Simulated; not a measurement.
Consider this model of liquid or glassy (it is in mid-quench) Si$_{40}$Ge$_{8}$. The frame is taken from the quench, at a set temperature of 1232 K (mean kinetic temperature of the ramp that ends there 1371 K), run with the CHGNet potential and a short-range wall. The volume is set by the preparation, not predicted. It is a model cell: composition and starting density were chosen by hand, and all elements were melted together. Levels lie close to the Fermi energy in this frame, and no moments were tried. The stretch lasted under a few ps.

```xyz
48
Lattice="10.1148 0.0000 0.0000 0.0000 10.1148 0.0000 0.0000 0.0000 10.1148" Properties=species:S:1:pos:R:3 pbc="T T T"
Si     7.6974     2.3692     2.0206
Si     2.9697     1.5806     9.1415
Si     7.7258     5.9735     3.3150
Si     5.2641     8.6823     3.1401
Si     0.2764     2.8998     0.7182
Si     5.3426     2.0206     8.6921
Si     6.5655     3.4460     9.9567
Si     8.3852    10.0758     7.2600
Si     5.1844     1.7686     2.2487
Si     1.1347     9.7123     4.8884
Si     3.3535     9.0836     6.2925
Si     5.4628     5.1965     5.4180
Si     8.6075     4.6999     9.6159
Si     4.0186     8.8521     9.0652
Si     7.6937     1.5434     9.0078
Si     8.3973     9.2444     3.8861
Si     4.8762     0.2886     5.1002
Si     6.9416    10.0027     2.2867
Si     6.4949     9.3640     9.8676
Si     3.8891     5.2180     0.7076
Si     2.0100     9.7545     0.0760
Si     5.4875     2.8975     4.4493
Si     1.2321     7.6476     3.2356
Si     9.1210     5.3230     4.9110
Si     1.3828     3.4800     3.8269
Si     1.0851     0.3650     8.0680
Si     5.5228     9.8312     7.6686
Si     0.1094     6.0729     1.0605
Si     2.2101     0.2165     2.9115
Si     8.2191     6.6861     6.5856
Si     1.6871     4.4414     1.6549
Si     3.8472     6.4945     8.6388
Si     6.8555     7.3819     4.8880
Si     9.2191     1.9712     6.4712
Si     8.8249     7.5380     2.0523
Si     6.4813     3.7688     7.1184
Si     7.2035     6.9679     9.6933
Si     6.0316     6.2411     7.5754
Si     6.4064     5.1622     1.4508
Si     3.0812     1.9879     1.1824
Ge     3.3032     7.1022     4.6057
Ge     1.7852     2.1246     5.6262
Ge     0.1665     1.6078     2.7260
Ge     2.3689     7.1981     0.8764
Ge     0.5348     8.1767     6.9324
Ge     6.2340     1.5431     6.5017
Ge     7.9905     3.0828     4.8067
Ge     9.3406     9.5381     9.5413
```

Method: PBE, scalar-relativistic without spin-orbit coupling (plane waves to 420 eV, PAW). Sampling: one k-point at (1/4, 1/4, 1/4); Fermi-Dirac width 0.1 eV; no spin polarisation. One k-point is coarse where levels lie close to the Fermi energy, as here: forces can move by some tenths of an eV/Å on a denser mesh.

Task: What static pressure (without the ions' kinetic part) does the frame have on this sampling and cutoff?

Result: -0.31 GPa

Task: Give the DFT forces beside those of the CHGNet potential, and the mean absolute difference of the components.

Result: 
```
atom     Fx     Fy     Fz  Fx CHGNet  Fy CHGNet  Fz CHGNet
----  -----  -----  -----  ---------  ---------  ---------
Si1   -0.04  -0.03   0.02      -0.21      -0.02       0.03
Si2   -0.06   0.18  -1.85       0.09       0.03      -1.94
Si3   -1.20  -0.49  -1.55      -1.15      -0.32      -1.76
Si4   -0.61  -0.34   1.67      -0.59      -0.02       1.28
Si5   -0.78   0.16  -1.73      -0.85       0.07      -1.15
Si6   -1.56  -0.39   0.23      -1.61      -0.57      -0.32
Si7    0.48   0.42   1.21       0.84       0.62       1.18
Si8   -0.08  -0.93  -0.89      -0.09      -0.71      -0.20
Si9    0.87  -0.13   0.34       0.93      -0.12       0.73
Si10  -0.74  -0.70   0.57      -0.09      -0.39       0.68
Si11  -0.78  -0.46   0.55      -0.65      -0.39       0.18
Si12  -0.81   0.26  -0.87      -0.41       0.42      -0.48
Si13   0.77   0.36   0.51       0.57       0.37       0.63
Si14  -0.55  -0.43   0.40      -0.61      -0.55       0.66
Si15   1.20  -0.56   0.43       0.69      -0.60       0.52
Si16   1.06  -0.27   0.53       0.50      -0.60       0.55
Si17  -0.65  -0.77  -1.68      -0.33      -0.48      -1.48
Si18  -0.46   1.31  -1.84      -0.56       1.16      -1.64
Si19   0.19  -0.45   0.81       0.28       0.04       0.70
Si20   0.53   0.22  -0.09       0.11       0.30      -0.37
Si21   0.58  -0.59   1.08       0.45      -0.49       0.54
Si22  -0.35   0.44  -0.58       0.01      -0.18      -0.23
Si23  -0.10   0.47  -0.10      -0.09       0.69      -0.17
Si24   1.58  -1.50  -0.04       1.09      -1.15       0.64
Si25  -0.98   1.40  -0.79      -0.51       1.01      -0.88
Si26   0.11   0.42  -0.53      -0.09       0.24      -0.40
Si27   0.34  -1.58  -0.01       0.22      -1.05      -0.10
Si28  -0.01  -0.40  -0.95       0.42      -0.84      -1.21
Si29   0.66  -0.35  -1.50       0.41      -0.21      -1.30
Si30   1.03   0.66   1.48       1.08       0.40       1.19
Si31   1.24  -0.08   0.55       1.22       0.04       0.48
Si32   0.22  -0.14   0.01       0.22      -0.38       0.45
Si33  -1.28   1.02  -0.72      -1.09       0.96      -0.35
Si34   1.28  -0.23   0.72       1.50       0.09       0.30
Si35  -0.11   1.62   0.25      -0.10       1.43       0.48
Si36   0.45   1.52   0.91       0.16       1.38       0.62
Si37  -0.38  -0.24   0.45      -0.09      -0.85       0.35
Si38   0.03  -0.08   0.99      -0.02      -0.25       0.69
Si39  -0.27   0.78  -0.22      -0.37       0.75      -0.64
Si40  -0.73   0.33   1.87      -0.42       0.40       2.12
Ge41   0.76  -0.05   0.21       0.44       0.00       0.05
Ge42  -0.17  -1.12   1.35      -0.48      -1.07       1.15
Ge43  -0.90  -0.52   0.50      -0.50      -0.29       0.32
Ge44  -0.30   0.46   0.50      -0.27       0.59       0.40
Ge45  -0.18  -0.18  -0.15      -0.37       0.05      -0.01
Ge46   1.51   0.28  -1.37       0.49       0.23      -1.39
Ge47  -0.57   0.49  -1.19      -0.11       0.29      -1.10
Ge48  -0.23   0.18   0.52      -0.08      -0.03       0.23
```
(forces in eV/Å)
Mean absolute difference 0.228 eV/Å against an r.m.s. DFT component of 0.81 eV/Å.
